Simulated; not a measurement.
The complex Al vacancy + Pd on the Al site in fcc Al (the Al site; Al 2.86 Å away) and its isolated parts, neutral cells.

Method: PBE, PAW (plane waves to 420 eV). Set-up: 108-site cell; 4×4×4 shifted k-points; finite-size errors of tenths of an eV; the relaxation kept the symmetry of the starting site.

```json
[
 {"defect": "Al vacancy", "charge": "0", "E_f, elements as references (eV)": "0.58"},
 {"defect": "Pd on the Al site", "charge": "0", "E_f, elements as references (eV)": "-1.64"},
 {"defect": "Al vacancy + Pd on the Al site", "charge": "0", "E_f, elements as references (eV)": "-1.13"}
]
```

Binding energy, the parts less the complex: 0.58 + -1.64 − (-1.13) = 0.07 eV, within the error of this cell, so no clear binding.
